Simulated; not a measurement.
Several settings converged on RbCdF3 (Pm-3m, 5 atoms in the cell)

```yaml
crystal:
  lattice:
    - [4.41171, 0.00000, 0.00000]
    - [0.00000, 4.41171, 0.00000]
    - [0.00000, 0.00000, 4.41171]
  atoms:
    - { symbol: Rb, position: [0.00000, 0.00000, 0.00000] }
    - { symbol: Cd, position: [0.50000, 0.50000, 0.50000] }
    - { symbol: F, position: [0.00000, 0.50000, 0.50000] }
    - { symbol: F, position: [0.50000, 0.00000, 0.50000] }
    - { symbol: F, position: [0.50000, 0.50000, 0.00000] }
```

Base method: LDA (PW92), default PAW files made with PBE (plane waves).

Base settings: basis.ecutwfc = 420 eV; kpoints.mp_grid.grid = 6 6 6; hamiltonian.xc = lda; hamiltonian.pseudopotentials = {kind: paw} (the program's default PAW files); scf.occupations.method = fixed.

Core times come from one kind of shared machine, to one figure; runs under 30 s give none.

**Zone-centre phonons against the cutoff**

In this ladder: phonons.method = dfpt; phonons.dielectric = true; phonons.rigid_motions = translations.

The mesh stays at the base's, so the ladder's end is converged at best in this setting alone.

Frequencies are those of the unrelaxed cell, without the LO-TO term of polar crystals. Negative values stand for imaginary frequencies.

Only quantities that move along the ladder and can be compared are tabulated.

ε∞ and Born charges come from the base's 6 6 6 mesh too.

```tsv
basis.ecutwfc	highest zone-centre frequency (cm⁻¹)	lowest optical frequency (cm⁻¹)	largest Born charge (mean of the diagonal) (e)	mean ε∞	core time / last (rough)
210 eV	523.5	-19.3	2.418	2.454	0.2
250 eV	327.5	-74.3	2.404	2.481	0.2
295 eV	384.9	48.1	2.374	2.494	0.3
355 eV	388.9	38.2	2.372	2.503	0.5
420 eV	389.5	37.6	2.375	2.506	0.5
505 eV	389.9	38.2	2.375	2.507	0.7
630 eV	389.9	38.2	2.375	2.507	1
```

Coarsest basis.ecutwfc that holds the highest zone-centre frequency within 1 cm⁻¹ of the last step, with all finer ones: 355 eV; the step before is off by 4.9 cm⁻¹.

Coarsest basis.ecutwfc that holds the lowest optical frequency within 1 cm⁻¹ of the last step, with all finer ones: 355 eV; the step before is off by 9.9 cm⁻¹.

Coarsest basis.ecutwfc that holds the largest Born charge (mean of the diagonal) within 0.01 e of the last step, with all finer ones: 295 eV, at about 0.3 of the last step's time; the step before is off by 0.029 e.

**Zone-centre phonons against the SCF threshold**

In this ladder: phonons.method = dfpt; phonons.dielectric = true; phonons.rigid_motions = translations.

The mesh stays at the base's, so the ladder's end is converged at best in this setting alone.

Only quantities that move along the ladder and can be compared are tabulated.

```csv
scf.convergence.dr2_threshold,largest Born charge (mean of the diagonal) (e),core time / last (rough)
0.001 eV,2.447,0.6
1e-05 eV,2.383,0.7
1e-07 eV,2.375,0.8
1e-09 eV,2.375,0.9
1e-11 eV,2.375,1
```

Coarsest scf.convergence.dr2_threshold that holds the largest Born charge (mean of the diagonal) within 0.005 e of the last step, with all finer ones: 1e-07 eV; the step before is off by 0.008 e.

**The dielectric constant against the mesh**

In this ladder: dielectric = true; dielectric.field_mesh = kpoints.

Only quantities that move along the ladder and can be compared are tabulated.

| kpoints.mp_grid.grid | largest Born charge (mean of the diagonal) (e) | mean ε∞ | core time / last (rough) |
|---|---|---|---|
| 2 2 2 | 2.415 | 2.441 | – |
| 3 3 3 | 2.376 | 2.497 | – |
| 4 4 4 | 2.375 | 2.505 | – |
| 5 5 5 | 2.375 | 2.506 | – |
| 6 6 6 | 2.375 | 2.506 | 0.1 |
| 9 9 9 | 2.375 | 2.506 | 0.3 |
| 14 14 14 | 2.375 | 2.506 | 1 |

Coarsest kpoints.mp_grid.grid that holds the largest Born charge (mean of the diagonal) within 0.01 e of the last step, with all finer ones: 3 3 3; the step before is off by 0.040 e.

Coarsest kpoints.mp_grid.grid that holds the mean ε∞ within 0.01 of the last step, with all finer ones: 3 3 3; the step before is off by 0.065.

On the base run: the starting cell comes from a database of computed structures (which also holds hypothetical and non-ambient phases and stackings), without a prior relaxation at this level. Its lattice was rescaled by up to half a per cent. In the base run, with a pressure of about -4 GPa the cell is away from its equilibrium volume at this level.

Keys are those of the program.
